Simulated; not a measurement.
SiC: response to strain

Consider SiC (space group P6_3mc, No. 186).

```
CELL_PARAMETERS angstrom
      3.05845     0.00000     0.00000
     -1.52923     2.64870     0.00000
      0.00000     0.00000    10.01200
ATOMIC_POSITIONS crystal
  Si 0.00000 0.00000 0.50031
  Si 0.00000 0.00000 0.00031
  Si 0.33333 0.66667 0.25025
  Si 0.66667 0.33333 0.75025
  C  0.00000 0.00000 0.31286
  C  0.00000 0.00000 0.81286
  C  0.33333 0.66667 0.06221
  C  0.66667 0.33333 0.56221
```

Cartesian axes are those of the cell as printed.

Strains are applied to the cell and any free atomic positions relax; under biaxial strain the out-of-plane vector relaxes too.

Calculations: unnamed code, LDA, PAW, cutoff 420 eV, no SOC.

Candidates:
(a) biaxial strain +3.00 %, plane normal [001], relaxed out of plane
(b) biaxial strain +1.50 %, plane normal [001], relaxed out of plane
(c) biaxial strain +0.75 %, plane normal [001], relaxed out of plane

Notes on the quantities. in-plane stress: mean in-plane stress (compression positive).

### Question
Order them by in-plane stress, lowest first.

### Answer
(a) biaxial strain +3.00 %, plane normal [001], relaxed out of plane (-16.4 GPa), (b) biaxial strain +1.50 %, plane normal [001], relaxed out of plane (-8.7 GPa), (c) biaxial strain +0.75 %, plane normal [001], relaxed out of plane (-4.5 GPa)

Stability against distortions was not tested.
